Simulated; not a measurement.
## Evanescent states of AlAs (F-43m, zinc blende, 2 atoms a cell, 22.9 Å³ an atom) along the normal of (110)

These are r2SCAN (plane waves, PAW) values and carry that method's errors.

The gap is the functional's own. No spin-orbit coupling. Mid-gap values are those at the computed energy nearest the middle.

Energies count from the valence-band top; κ is the least over a 8×6 mesh across the current.

| E (eV) | κ (1/Å) | where |
|---|---|---|
| 0.05 | 0.038 | Γ |
| 0.15 | 0.064 | Γ |
| 0.25 | 0.081 | Γ |
| 0.35 | 0.094 | Γ |
| 0.45 | 0.104 | Γ |
| 0.55 | 0.112 | Γ |
| 0.65 | 0.119 | Γ |
| 0.75 | 0.124 | Γ |
| 0.85 | 0.129 | Γ |
| 0.95 | 0.133 | Γ |
| 1.05 | 0.136 | Γ |
| 1.15 | 0.138 | Γ |
| 1.25 | 0.139 | Γ |
| 1.35 | 0.139 | Γ |
| 1.45 | 0.130 | Γ |
| 1.55 | 0.115 | Γ |
| 1.65 | 0.094 | Γ |
| 1.75 | 0.061 | Γ |

### Question
How thick must the barrier be to attenuate the transmission by 10^4 when the electrodes' Fermi level lies at 0.15 eV, and what attenuation does that film give at 1.05 eV?

### Answer
d = 4 ln 10 / (2 × 0.064) = 72.0 Å. At 1.05 eV it gives 4 × 0.136/0.064 = 8.5 decades.
